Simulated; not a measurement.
**HfN, response to strain**

Take HfN in the rock salt structure (space group Fm-3m, No. 225; a = 4.468 Å; relaxed with 0.1 eV smearing) as the base.

Strains are applied to the cell and any free atomic positions relax.

The values are results of an electronic-structure code, LDA, PAW, cutoff 420 eV, no SOC, not measurements.

Candidates:
(a) isotropic strain +2.00 %
(b) isotropic strain −2.50 %
(c) isotropic strain −3.00 %

Notes on the quantities. energy relative to the base: free energy F.

Problem. Order them by energy relative to the base, lowest first.

Solution. (a) isotropic strain +2.00 % (+35 meV/atom), (b) isotropic strain −2.50 % (+64 meV/atom), (c) isotropic strain −3.00 % (+94 meV/atom)

No phonon test of stability was made. All final runs are without spin polarisation. An odd electron count without spin: HfN.
